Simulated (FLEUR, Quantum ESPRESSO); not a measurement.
## One structure in several programs: NdClO (P4/nmm, 6 atoms in the cell)

Self-consistent single point.

```yaml
crystal:
  lattice:
    - [4.04899, 0.00000, 0.00000]
    - [0.00000, 4.04899, 0.00000]
    - [0.00000, 0.00000, 6.78905]
  atoms:
    - { symbol: Nd, position: [0.00000, 0.50000, 0.82593], spin: 3.0 }
    - { symbol: Nd, position: [0.50000, 0.00000, 0.17407], spin: 3.0 }
    - { symbol: Cl, position: [0.50000, 0.00000, 0.62788] }
    - { symbol: Cl, position: [0.00000, 0.50000, 0.37212] }
    - { symbol: O, position: [0.00000, 0.00000, 0.00000] }
    - { symbol: O, position: [0.50000, 0.50000, 0.00000] }
```
(The spins are starting values, not results.)

All programs got the same cell, k-point mesh and kind of occupations, and the same starting moments (in Quantum ESPRESSO's words: occupations = smearing; smearing = fermi-dirac; degauss = 0.0036749 Ry; nspin = 2; K_POINTS = automatic 5 5 3 0 0 0); potentials, basis and cutoffs are each program's usual ones.

```csv
code,model,size of the net moment (μB/atom),cutoff
Quantum ESPRESSO,"PBEsol, SSSP 1.1.2 efficiency (PBE) pseudopotentials",1.00,55 Ry
FLEUR,"PBEsol, all-electron FLAPW (FLEUR), scalar-relativistic valence",1.00,Kmax 4 1/bohr
```

The spread over the programs that give each value: size of the net moment within 0.00 μB/atom.

The starting cell comes from a database of computed structures (which also holds hypothetical and non-ambient phases and stackings), without a prior relaxation at this level. On Quantum ESPRESSO's run: Spin-orbit coupling is off. The magnetic order is the one reached from the typed start; others were not searched systematically. With U or open f shells several self-consistent states can exist. The f electrons are in the valence without U or exact exchange, which can misplace them near the Fermi level. Spin-orbit terms, which matter for f shells, are left out. With a pressure of about -5 GPa the cell is away from its equilibrium volume at this level.

Q: What does the agreement on the net moment show, and what cannot be compared?

A: Both programs end in ferromagnetic order with a net moment of 3 μB per Nd, which fits three parallel 4f electrons on Nd³⁺. An equal moment does not prove that the same f orbitals are filled. The zero of total energies and Fermi levels follows the potentials and each program's conventions, so they are not compared here. FLEUR treats all electrons, but the usual bases taken here (sphere radii, linearisation, local orbitals, empty states) were not tested for convergence, so the values are no reference for the others. Site moments depend on each program's spheres or projections; the total moment of the cell does not.

Left out of this page: unnamed code (unsound by tests on forces, stress, charge or solver warnings).
